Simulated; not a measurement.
Reference: BAs (F-43m), PBE with spin-orbit coupling, rigid bands (plane waves, PAW); axes and stresses refer to this cell.

```yaml
crystal:
  lattice:
    - [0.00000, 2.38394, 2.38394]
    - [2.38394, 0.00000, 2.38394]
    - [2.38394, 2.38394, 0.00000]
  atoms:
    - { symbol: B, position: [0.00000, 0.00000, 0.00000] }
    - { symbol: As, position: [0.25000, 0.25000, 0.25000] }
```

The electron conductivity mass comes out as 0.31 mₑ and the Seebeck coefficient, n-type 1e19 cm⁻³ is -324 μV/K. The hole conductivity mass is 0.35 mₑ.

```
Change                                                         electron conductivity mass  Seebeck coefficient, n-type 1e19 cm⁻³  hole conductivity mass
-------------------------------------------------------------  --------------------------  -------------------------------------  ----------------------
biaxial stress in (110) of 6.4 GPa (compression positive)                         0.32 mₑ                              -250 μV/K                       …
biaxial stress in (111) of -6.4 GPa (compression positive)                        0.32 mₑ                              -336 μV/K                 0.30 mₑ
biaxial stress in (111) of 9.6 GPa (compression positive)                               …                              -349 μV/K                 0.33 mₑ
hydrostatic pressure of -6.4 GPa (compression positive)                           0.31 mₑ                                      …                 0.35 mₑ
uniaxial stress along [111] of -16 GPa (compression positive)                     0.35 mₑ                              -376 μV/K                       …
uniaxial stress along [111] of 9.6 GPa (compression positive)                     0.33 mₑ                              -351 μV/K                 0.29 mₑ
```

Q: Fill in the missing entries.

A: 
- biaxial stress in (110) of 6.4 GPa (compression positive), hole conductivity mass: 0.33 mₑ
- biaxial stress in (111) of 9.6 GPa (compression positive), electron conductivity mass: 0.32 mₑ
- hydrostatic pressure of -6.4 GPa (compression positive), Seebeck coefficient, n-type 1e19 cm⁻³: -325 μV/K
- uniaxial stress along [111] of -16 GPa (compression positive), hole conductivity mass: 0.33 mₑ

Masses are for dilute carriers at 300 K, harmonic means over directions unless an axis is named. Seebeck coefficients are for the stated density at 300 K, with one relaxation time for all states and whether or not that doping can be reached. Stresses and pressures are the targets of the relaxation.  The structure type is held under load, also where the real crystal would transform.
